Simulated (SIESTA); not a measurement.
# Worked example: self-consistent single point of CdSe (P3m1, 4 atoms in the cell) in SIESTA

Level of theory: GGA PBEsol, numerical atomic orbitals DZP, PseudoDojo PBEsol standard norm-conserving potentials (rewritten from UPF to PSML) (SIESTA).

The input file:

```
# files in the folder: Cd.psml Se.psml (PseudoDojo PBEsol standard)
SystemName  CdSe
SystemLabel siesta

NumberOfAtoms                4
NumberOfSpecies              2
%block ChemicalSpeciesLabel
  1 48 Cd
  2 34 Se
%endblock ChemicalSpeciesLabel
LatticeConstant              1.0 Bohr
%block LatticeVectors
     4.050722434   -7.016057992    0.000000000
     4.050722434    7.016057992    0.000000000
     0.000000000    0.000000000   13.207239193
%endblock LatticeVectors
AtomicCoordinatesFormat      Ang
%block AtomicCoordinatesAndAtomicSpecies
     2.143550000   -1.237581808    3.544484091  1
     2.143550000    1.237581808    0.000000000  1
     2.143550000   -1.237581808    6.122337720  2
     2.143550000    1.237581808    2.627852720  2
%endblock AtomicCoordinatesAndAtomicSpecies

XC.functional                GGA
XC.authors                   PBEsol
PAO.BasisSize                DZP
PAO.EnergyShift              0.01 Ry
MeshCutoff                   300 Ry
%block kgrid.MonkhorstPack
    6   0   0  0.0
    0   6   0  0.0
    0   0   3  0.0
%endblock kgrid.MonkhorstPack
OccupationFunction           FD
ElectronicTemperature        580.23 K

MaxSCFIterations             150
SCF.Mixer.Method             Pulay
SCF.Mixer.Weight             0.1
SCF.Mixer.History            8
SCF.DM.Tolerance             1.0E-04
Diag.ParallelOverK           true
WriteForces                  true
```

Log, with long lists cut:

```
reinit: Reading from file input.fdf

reinit: System Name: CdSe
reinit: System Label: siesta

coor:   Atomic-coordinates input format  =     Cartesian coordinates
coor:                                          (in Angstroms)

siesta: Atomic coordinates (Bohr) and species
siesta:      4.05072  -2.33869   6.69810  1        1
siesta:      4.05072   2.33869   0.00000  1        2
siesta:      4.05072  -2.33869  11.56954  2        3
siesta:      4.05072   2.33869   4.96592  2        4

siesta: System type = bulk

initatomlists: Number of atoms, orbitals, and projectors:      4    74    72

siesta: ******************** Simulation parameters ****************************
redata: Spin configuration                          = none
redata: Time-Reversal Symmetry                      = T
redata: Number of Atomic Species                    =        2
redata: Mesh Cutoff                                 =   300.0000 Ry
redata: Net charge of the system                    =     0.0000 |e|
redata: Min. number of SCF Iter                     =        0
redata: Max. number of SCF Iter                     =      150
redata: SCF convergence failure will abort job
redata: SCF mix quantity                            = Hamiltonian
redata: Mix DM or H after convergence               =   F
redata: Recompute H after scf cycle                 =   F
redata: Mix DM in first SCF step                    =   T
redata: No kicks to SCF
redata: DM Mixing Weight for Kicks                  =     0.5000
redata: Require Harris convergence for SCF          =   F
redata: Harris energy tolerance for SCF             =     0.000100 eV
redata: Require DM convergence for SCF              =   T
redata: DM tolerance for SCF                        =     0.000100
redata: Require EDM convergence for SCF             =   F
redata: EDM tolerance for SCF                       =     0.001000 eV
redata: Require H convergence for SCF               =   T
redata: Hamiltonian tolerance for SCF               =     0.001000 eV
redata: Require (free) Energy convergence for SCF   =   F
redata: (free) Energy tolerance for SCF             =     0.000100 eV
redata: Using DFT-D3 dispersion                     =   F
redata: Using Saved Data (generic)                  =   F
redata: Method of Calculation                       = Diagonalization
redata: Electronic Temperature                      =   580.2300 K
redata: Number of TDED substeps                     =        3
redata: Dynamics option                             = Single-point calculation
redata: Save all siesta data in one NC              =   F
redata: ***********************************************************************

%block SCF.Mixers
  Pulay
%endblock SCF.Mixers

%block SCF.Mixer.Pulay
  # Mixing method
  method pulay
  variant stable

  # Mixing options
  weight 0.1000
  weight.linear 0.1000
  history 8
%endblock SCF.Mixer.Pulay

DM_history_depth set to one: no extrapolation allowed by default for geometry relaxation
Size of DM history Fstack: 1
Total number of electrons:    72.000000
Total ionic charge:    72.000000

* ProcessorY, Blocksize:    1  64

* Orbital distribution balance (max,min):    74    74

k-point displ. along   1 input, could be:     0.00    0.50
k-point displ. along   2 input, could be:     0.00    0.50
 Kpoints in:           72 . Kpoints trimmed:           60

siesta: k-grid: Number of k-points = 60
siesta: k-points from Monkhorst-Pack grid
siesta: k-cutoff (effective) =    10.483 Ang
siesta: k-point supercell and displacements
siesta: k-grid:     6     0     0      0.000
siesta: k-grid:     0     6     0      0.000
siesta: k-grid:     0     0     3      0.000

diag: Algorithm                                     = D&C
diag: Parallel over k                               =   F
diag: Use parallel 2D distribution                  =   F
diag: Parallel block-size                           = 64
diag: Parallel distribution                         =     1 x     1
diag: Used triangular part                          = Lower
diag: Absolute tolerance                            =  0.100E-15
diag: Orthogonalization factor                      =  0.100E-05
diag: Memory factor                                 =  1.0000

superc: Internal auxiliary supercell:     3 x     3 x     3  =      27
superc: Number of atoms, orbitals, and projectors:    108   1998   1944

                        Single-point calculation

superc: Internal auxiliary supercell:     3 x     3 x     3  =      27
superc: Number of atoms, orbitals, and projectors:    108   1998   1944

outcell: Unit cell vectors (Ang):
        2.143550   -3.712738    0.000000
        2.143550    3.712738    0.000000
        0.000000    0.000000    6.988970

outcell: Cell vector modules (Ang)   :    4.287100    4.287100    6.988970
outcell: Cell angles (23,13,12) (deg):     90.0000     90.0000    120.0000
outcell: Cell volume (Ang**3)        :    111.2426
new_DM -- step:     1
Initializing Density Matrix...

Attempting to read DM from file... Failed...
DM filled with atomic data:

InitMesh: MESH = 40 x 40 x 80 = 128000
InitMesh: Mesh cutoff (required, used) =   300.000   320.799 Ry

stepf: Fermi-Dirac step function

        iscf     Eharris(eV)        E_KS(eV)     FreeEng(eV)     dDmax    Ef(eV) dHmax(eV)
   scf:    1   -16105.122557   -16116.984220   -16116.984225  1.391476 -3.088362 12.666831
   scf:    2   -16121.934380   -16119.576047   -16119.576050  0.096823 -3.221487  9.482393
   scf:    3   -16124.073185   -16122.618564   -16122.618573  0.278550 -3.488464  0.956777
   scf:    4   -16119.637668   -16121.406219   -16121.406226  0.180244 -3.116252  6.459136
   scf:    5   -16123.123133   -16122.635598   -16122.635604  0.215076 -3.700432  0.368218
   scf:    6   -16122.618690   -16122.627862   -16122.627870  0.008415 -3.732279  0.636337
   scf:    7   -16122.631910   -16122.629912   -16122.629920  0.001909 -3.728780  0.578817
   scf:    8   -16122.645159   -16122.639918   -16122.639926  0.019118 -3.698738  0.032497
mix: Pulay -- inversion failed, > SVD [rank/size] 6 / 7
   scf:    9   -16122.639868   -16122.639894   -16122.639902  0.000426 -3.699369  0.043227
   scf:   10   -16122.639972   -16122.639937   -16122.639946  0.000749 -3.698285  0.018574
   scf:   11   -16122.639953   -16122.639948   -16122.639956  0.000599 -3.697245  0.001125
   scf:   12   -16122.639947   -16122.639948   -16122.639956  0.000023 -3.697287  0.001760
   scf:   13   -16122.639948   -16122.639948   -16122.639956  0.000059 -3.697204  0.000020

SCF Convergence by DM+H criterion
max |DM_out - DM_in|         :     0.0000585434
max |H_out - H_in|      (eV) :     0.0000201928
SCF cycle converged after 13 iterations

Using DM_out to compute the final energy and forces

siesta: E_KS(eV) =           -16122.6399

siesta: E_KS - E_eggbox =    -16122.6399

siesta: Atomic forces (eV/Ang):
     1   -0.000000    0.000145   -0.398869
     2    0.000000   -0.000045    0.092938
     3   -0.000000    0.000017    0.249377
     4    0.000000   -0.000010    0.081192
   Tot   -0.000000    0.000107    0.024638
   Max    0.398869
   Res    0.140391    sqrt( Sum f_i^2 / 3N )
   Max    0.398869    constrained

Stress tensor Voigt[x,y,z,yz,xz,xy] (kbar):        6.50        5.12       -4.71       -0.00        0.00       -0.00
(Free)E + p*V (eV/cell)   -16122.7999
Target enthalpy (eV/cell)   -16122.6400

siesta: Program's energy decomposition (eV):
siesta: Ebs     =     -2607.786560
siesta: Eions   =     20660.389496
siesta: Ena     =      2092.369287
siesta: Ekin    =      7635.367391
siesta: Enl     =     -2653.110959
siesta: Eso     =         0.000000
siesta: Edftu   =         0.000000
siesta: DEna    =        77.942697
siesta: DUscf   =         2.148848
siesta: DUext   =         0.000000
siesta: Ex      =     -2466.035464
siesta: Ec      =      -150.932252
siesta: Exc     =     -2616.967716
siesta: Eharris =    -16122.639948
siesta: Etot    =    -16122.639948
siesta: FreeEng =    -16122.639956

siesta: Atomic forces (eV/Ang):
siesta:      1   -0.000000    0.000145   -0.398869
siesta:      2    0.000000   -0.000045    0.092938
siesta:      3   -0.000000    0.000017    0.249377
siesta:      4    0.000000   -0.000010    0.081192
siesta: ----------------------------------------
siesta:    Tot   -0.000000    0.000107    0.024638

siesta: Stress tensor (static) (eV/Ang**3):
siesta:     0.004059   -0.000000    0.000000
siesta:    -0.000000    0.003197   -0.000001
siesta:     0.000000   -0.000001   -0.002941

siesta: Cell volume =        111.242590 Ang**3

siesta: Pressure (static):
siesta:                Solid            Molecule  Units
siesta:          -0.00001566         -0.00002383  Ry/Bohr**3
siesta:          -0.00143819         -0.00218834  eV/Ang**3
siesta:          -2.30423099         -3.50610531  kBar
```

The run converged in 13 iterations.

The starting cell has typed, rounded lattice constants, without a prior relaxation at this level. Its lattice was rescaled by up to half a per cent. One atom was moved a little off its site on purpose. Values carry the incompleteness of an atom-centred basis.
